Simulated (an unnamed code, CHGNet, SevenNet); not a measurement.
NiSi₂ (model structure, started from the AlB2 type, P6/mmm, No. 191, 3 atoms in the cell): lattice parameter c by level of theory

No measured value is used here.

```tsv
level (code)	value (Å)
CHGNet 0.3.0	2.570
SevenNet-0	2.570
SevenNet-l3i5	2.538
LDA (unnamed code)	2.456
PBE (unnamed code)	2.503
PBEsol (unnamed code)	2.476
PBE-D3(BJ) (unnamed code)	4.622
r²SCAN (unnamed code)	2.476
r²SCAN+rVV10 (unnamed code)	2.471
```

Spin-polarised start: LDA, PBE, PBEsol, PBE-D3(BJ), r²SCAN, r²SCAN+rVV10. CHGNet 0.3.0, SevenNet-0, SevenNet-l3i5: the cell moved over 20 % in volume from its start. LDA, PBE, PBEsol, PBE-D3(BJ), r²SCAN, r²SCAN+rVV10: the starting moments vanished in the run, and other orders were not tried. PBE-D3(BJ): the run ended in a different structure, stretched along c and narrower in the plane (a = 3.98 Å, against 4.26 Å under PBE), so its c does not compare with the other rows and does not show what the dispersion term does to their structure. That run also warned that an interatomic distance lies near a switch of the dispersion term, which can move the cell. Cutoffs differ between the levels. The unnamed code's density-functional and Hartree–Fock values are scalar-relativistic unless marked +SOC, with PAW data made under PBE.

Machine-learned potentials (CHGNet 0.3.0, SevenNet-0, SevenNet-l3i5) are trained on DFT data: a solid inside that data is no test of them.

A model structure was made by putting elements into a prototype or built by hand; it is no filed structure, need not be a known phase, and can be a saddle point held by its symmetry.

The unnamed code is an electronic-structure program.
